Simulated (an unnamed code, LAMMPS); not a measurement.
# Si (model structure, from the lonsdaleite type, P6₃/mmc, No. 194): lattice constant a by level of theory

No measured value is used here.

```json
[
 {"level (code)": "SNAP Si_Zuo_JPCA2020.quadratic.snap (LAMMPS)", "value (Å)": "3.878"},
 {"level (code)": "LDA (unnamed code)", "value (Å)": "3.802"},
 {"level (code)": "PBE (unnamed code)", "value (Å)": "___"},
 {"level (code)": "PBE-D3(BJ) (unnamed code)", "value (Å)": "3.816"},
 {"level (code)": "r²SCAN+rVV10 (unnamed code)", "value (Å)": "3.825"}
]
```

What belongs in the gaps?


- PBE (unnamed code), value (Å): 3.851

Cutoffs differ between the levels. The unnamed code's density-functional and Hartree–Fock values are scalar-relativistic unless marked +SOC, with PAW data made under PBE.

Machine-learned potentials (SNAP Si_Zuo_JPCA2020.quadratic.snap) are trained on DFT data, which may include these solids.

A model structure was made by putting elements into a prototype or built by hand; it is no filed structure, need not be a known phase, and can be a saddle point held by its symmetry.
